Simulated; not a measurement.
Consider MgO in the rock salt structure (space group Fm-3m, No. 225; a = 4.2537 Å).

(Cell as relaxed with PBE.)

Levels (PAW): PBE (420 eV, no SOC); PBEsol (420 eV, no SOC).

Each level relaxes its own structure.

```csv
base,PBE,PBEsol
volume per atom,9.62 Å³,9.35 Å³
lattice parameter a,4.254 Å,4.214 Å
band gap,4.46 eV,4.62 eV
```

It is then changed as follows: hole doping at 7.0×10^21 cm⁻³ (0.135 per cell with PBE, 0.131 in PBEsol's smaller cell), with a uniform compensating background at fixed cell and a 300 K Fermi–Dirac width. The runs are not spin-polarised, so magnetism of the holes was not tested.

```csv
quantity,PBE,PBEsol
gap between the host's bands,4.71 eV,…
Fermi level relative to the doped band's edge (positive inside the band; to 0.05 eV),+0.20 eV,…
gap character,direct at Γ,…
shift of the gap caused by the change,+0.25 eV,…
```

### Question
What does PBEsol give?

### Answer

- gap between the host's bands, PBEsol: 4.86 eV
- Fermi level relative to the doped band's edge (positive inside the band; to 0.05 eV), PBEsol: +0.25 eV
- gap character, PBEsol: direct at Γ
- shift of the gap caused by the change, PBEsol: +0.24 eV

PBE's gap between the host's bands lies 0.15 eV below PBEsol's; the two agree on the Fermi level from band edge, gap character and shift of the gap caused by the change. Neither level is exact; PBEsol is the comparison here, not a measurement.

Charged cell with a jellium background: band edges are those of the host's band count, and energies are not comparable with the neutral cell. Semilocal Kohn–Sham gaps tend to fall short of experiment. Each relaxation kept the symmetry of its starting cell; stability was not tested.
